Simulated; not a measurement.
**Migration barriers: F vacancy in KF (Fm-3m), charge state +1**

Defect migration in KF (Fm-3m): F vacancy, charge state +1. Level of theory: PBE, PAW (plane waves to 420 eV).

Settings: 64 host sites, the relaxed PBE lattice, the Γ point alone, smearing 0.01 eV, spin-restricted, no image-charge correction. Energies are static. The charge state is imposed; whether it is stable for some Fermi level was not computed. Forms of the defect that were not tried may lie lower.

Barriers: single points on a 2×2×2 k-point mesh shifted by half a step at the bands' geometries.

| Route | Start site over the lowest site run (eV) | Hop (Å) | Forward barrier (eV) | Backward barrier (eV) | Neighbours at the start | Neighbours at the saddle | Saddle order | Forward, on the band's own sampling (eV) |
|---|---|---|---|---|---|---|---|---|
| one F atom jumps into the vacancy from a nearby F site | 0.00 | 3.66 | 0.64 | 0.64 | 2 K at 2.66, 2 K at 2.72, 2 K at 2.77 Å | 2 K at 2.38, 2 K at 2.88 Å | first order | 0.62 |

Paths come from CI-NEB runs.  

The whole set of runs took roughly 1.0 core-hours.
